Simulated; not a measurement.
The crystal is germanium in the diamond structure, very slightly distorted and printed in a skewed primitive cell.

Tunnelling through a barrier is set by its complex band structure: the current falls as exp(−2κd) with the smallest κ.

Given:

```
Ge
1.0
    3.92924    -0.93599     0.00000
   -2.61113     6.46922     0.00000
   -1.30557     3.23461     2.01549
Ge
2
Direct
  0.87475   0.12475   0.00000
  0.12525   0.87525   0.00000
```

The cell was relaxed by PBE-D3(BJ); by r2SCAN it stands under a pressure of -0.9 GPa.

Transport runs along the normal of the first two printed cell vectors.

The gap is the functional's own. No spin-orbit coupling. Mid-gap values are those at the computed energy nearest the middle.

Q: Compute, with r2SCAN, the band gap and the smallest decay constant κ at mid-gap.

A: Gap 0.21 eV on a 14×14×14 mesh; κ = 0.012 1/Å, at the zone centre.
